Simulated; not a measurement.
```xyz
2
Lattice="0.0000 2.1269 2.1269 2.1269 0.0000 2.1269 2.1269 2.1269 0.0000" Properties=species:S:1:pos:R:3 pbc="T T T"
Mg     0.0000     0.0000     0.0000
O      2.1269     2.1269     2.1269
```

With natural isotopes (mass variances Mg 0.000740, O 3.36e-5) the relaxation-time lattice conductivity at 300 K is 45 W/(m K), from PBE (third-order constants from a 128-atom supercell out to 5.0 Å, harmonic mesh 8×8×8, k mesh 8×8×8, scattering mesh 21×21×21). These are populations in the relaxation-time approximation with three-phonon and isotope scattering only; the full solution with coherences gives 49 W/(m K) at 300 K. Unless called populations, κ holds the coherence term between modes besides the Boltzmann populations.

Task: What does it become for isotopically pure material, and for ten times the natural mass disorder?

Result: Pure: 51 W/(m K) (14 % higher). Tenfold disorder: 29 W/(m K) (35 % lower).

The program is an electronic-structure code.
